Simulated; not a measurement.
We consider antifluorite K₂S, described by r²SCAN+rVV10 (plane waves, PAW).

Settings: plane-wave cutoff 560 eV, 8×8×8 k mesh, Fermi–Dirac smearing 0.01 eV, scalar-relativistic PAW data made under PBE.

Pressure at four volumes; x = ln(V/33.199 Å³). One pressure is withheld.

```json
[
 {"V (Å³/atom)": "31.207", "x": "-0.0619", "P (GPa)": "1.509"},
 {"V (Å³/atom)": "33.199", "x": "0.0000", "P (GPa)": "0.000"},
 {"V (Å³/atom)": "34.527", "x": "0.0392", "P (GPa)": "-0.765"},
 {"V (Å³/atom)": "35.191", "x": "0.0583", "P (GPa)": "?"}
]
```

Problem. Pass a parabola P(x) through the three rows shown, estimate the bulk modulus and its pressure derivative near zero pressure, and predict the withheld pressure.

Solution. Slopes between the rows: (0.000 − (1.509))/(0.0000 − (-0.0619)) = -24.38 and (-0.765 − (0.000))/(0.0392 − (0.0000)) = -19.52 GPa. Their difference over the span 0.1011 is c = 4.86/0.1011 = 48.1 GPa, so P(x) = 1.509 + (-24.38)(x − (-0.0619)) + 48.1 (x − (-0.0619))(x − (0.0000)). At the middle row B = −dP/dx = −[-24.38 + 48.1 × 0.0619] = 21.4 GPa, and B′ = dB/dP = 2c/B = 4.5. At x = 0.0583 the parabola gives -1.084 GPa; the run gives -1.090 GPa. The Birch–Murnaghan fit to the energies at all volumes has B0 = 21.3 GPa and B′ = 4.4.

The program is an electronic-structure code.
